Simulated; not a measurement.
Start of a relaxation of zinc-blende GaAs (1 1 0) on cubic CsPbBr3 (1 1 0) (film strained to the substrate, started from cuts of the bulks and a machine-learned relaxation; slabs Cs3Pb3Br11 and As12Ga12, which can lie off the formulas), prepared with a machine-learned potential:

```
CELL_PARAMETERS angstrom
      8.48528     0.00000    -0.08442
      0.00000     6.00000    -0.01160
     -0.98495    -2.55267    26.38218
ATOMIC_POSITIONS crystal
  Cs 0.59468 0.04748 0.11402
  Pb 0.10591 0.54985 0.10959
  Br 0.79054 0.49255 0.04004
  Br 0.32859 0.44811 0.02890
  Br 0.14652 0.05104 0.12247
  Cs 0.14906 0.11268 0.27003
  Pb 0.65831 0.61143 0.27300
  Br 0.41969 0.57532 0.18182
  Br 0.94274 0.58397 0.20674
  Br 0.69623 0.11107 0.27200
  Cs 0.71124 0.16805 0.42039
  Pb 0.19281 0.69023 0.43934
  Br 0.92838 0.64798 0.35808
  Br 0.46487 0.65165 0.36653
  Br 0.19202 0.18240 0.42292
  Br 0.45025 0.73600 0.52235
  Br 0.92644 0.75269 0.51680
  As 0.19003 0.23537 0.58867
  As 0.68959 0.23935 0.59085
  As 0.94799 0.76641 0.66674
  As 0.44718 0.76653 0.66804
  As 0.70359 0.30028 0.73968
  As 0.20156 0.30087 0.73854
  As 0.47092 0.83059 0.81371
  As 0.97013 0.83491 0.81482
  As 0.24664 0.36391 0.88469
  As 0.75006 0.36590 0.88787
  As 0.02383 0.90278 0.96450
  As 0.52104 0.90580 0.96151
  Ga 0.69706 0.52395 0.66371
  Ga 0.19736 0.52090 0.66175
  Ga 0.94145 0.01786 0.59707
  Ga 0.44148 0.01565 0.59852
  Ga 0.21595 0.59387 0.81167
  Ga 0.72028 0.59149 0.81366
  Ga 0.44944 0.06403 0.74093
  Ga 0.95094 0.06061 0.74069
  Ga 0.77269 0.67839 0.95719
  Ga 0.27299 0.67313 0.95387
  Ga 0.99920 0.12181 0.89099
  Ga 0.50078 0.12252 0.88796
```

Computed with PBE (plane waves to 420 eV, PAW). No spin–orbit coupling; the runs are not spin-polarised. Its k-point mesh 3×4×1, Fermi–Dirac width 0.05 eV.

Held fixed: cell quantities a, b, gamma; free forces relaxed under 0.04 eV/Å.

Problem. What does it relax into, and how much energy is released?

Solution. The energy falls by 0.421 eV, and the end has space group P1.

```
CELL_PARAMETERS angstrom
      8.48323    -0.00069    -0.20489
     -0.00077     5.99974    -0.05688
     -1.36011    -2.75176    26.27708
ATOMIC_POSITIONS crystal
  Cs 0.61019 0.04034 0.12076
  Pb 0.09356 0.55242 0.11633
  Br 0.79624 0.50907 0.04101
  Br 0.31909 0.46969 0.03246
  Br 0.08048 0.05521 0.12846
  Cs 0.11585 0.12957 0.27586
  Pb 0.62139 0.62612 0.27573
  Br 0.40784 0.57450 0.17875
  Br 0.90140 0.59547 0.21001
  Br 0.62919 0.12606 0.27611
  Cs 0.63518 0.19742 0.43085
  Pb 0.15126 0.71293 0.43488
  Br 0.83714 0.67252 0.37272
  Br 0.33980 0.66045 0.34014
  Br 0.16592 0.20285 0.42307
  Br 0.44757 0.74151 0.51065
  Br 0.92497 0.71531 0.51860
  As 0.20252 0.21783 0.58574
  As 0.70316 0.22871 0.58158
  As 0.97094 0.74859 0.66505
  As 0.47197 0.74762 0.66297
  As 0.73826 0.28912 0.73752
  As 0.23924 0.28635 0.73713
  As 0.50725 0.82725 0.81389
  As 0.00632 0.82506 0.81426
  As 0.27436 0.35942 0.88627
  As 0.77319 0.36003 0.88846
  As 0.04269 0.90683 0.96544
  As 0.54185 0.92311 0.96990
  Ga 0.72047 0.50161 0.65924
  Ga 0.22027 0.50920 0.65972
  Ga 0.95120 0.00722 0.59521
  Ga 0.45994 0.00734 0.59365
  Ga 0.25732 0.58606 0.81228
  Ga 0.75567 0.58245 0.81342
  Ga 0.49006 0.04464 0.73797
  Ga 0.98835 0.04946 0.73901
  Ga 0.78462 0.68950 0.95746
  Ga 0.29424 0.68717 0.95622
  Ga 0.02511 0.12558 0.89170
  Ga 0.52443 0.11789 0.89217
```
